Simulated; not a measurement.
# Effect of uniaxial strain ε_zz = +1.50 % on PbSe

Take PbSe in the rock salt structure (space group Fm-3m, No. 225; a = 6.102 Å) as the base. Axes: x, y, z lie along the cube axes.

Modification: uniaxial strain ε_zz = +1.50 %, all other strain components held at zero, atoms relaxed at fixed cell.

Method: plane-wave PAW DFT at the PBEsol level (unnamed code 420 eV), without spin-orbit coupling. Γ-centred 9×9×9 mesh, Fermi–Dirac width 0.05 eV.

The volume per atom goes up by 0.43 Å³ (28.39 Å³ → 28.82 Å³) and the space group becomes I4/mmm (No. 139) (base: Fm-3m (No. 225)). The energy rises by 2.6 meV/atom and the pressure (mean of the normal stresses, compression positive) goes from zero to -0.74 GPa. The band gap goes up by 0.04 eV, from 0.17 eV to 0.21 eV and the gap character comes out as direct at N. The electron mass becomes 0.083 mₑ along k, 0.12 mₑ across (at L) (base: 0.066 mₑ along k, 0.12 mₑ across (at L)) and the hole mass becomes 0.11 mₑ along z, 0.090 mₑ across (at L) (base: 0.072 mₑ along k, 0.094 mₑ across (at L)). The valley order (the lowest conduction-band minima on the path, energy above the VBM, named in the base's zone) changes from L along ⟨111⟩ 0.17 eV; a point along ⟨110⟩, about 0.6 Å⁻¹ from Γ 1.03 eV to L along [1-11] 0.21 eV; a point along [1-10], about 0.6 Å⁻¹ from Γ 1.06 eV and the stress (xx, yy, zz, yz, xz, xy; compression positive) amounts to (-0.17, -0.17, -1.87, 0.00, 0.00, 0.00) GPa.

Spin-orbit coupling, missing from the scalar runs, can matter with Pb. Masses are band curvatures over ±0.01 Å⁻¹ around the edge. Along k means along the line from Γ to the band edge. No phonon test of stability was made. The zero or small gap of PbSe can change with the level of theory. Labels are those of the standard path for the cell's own space group.
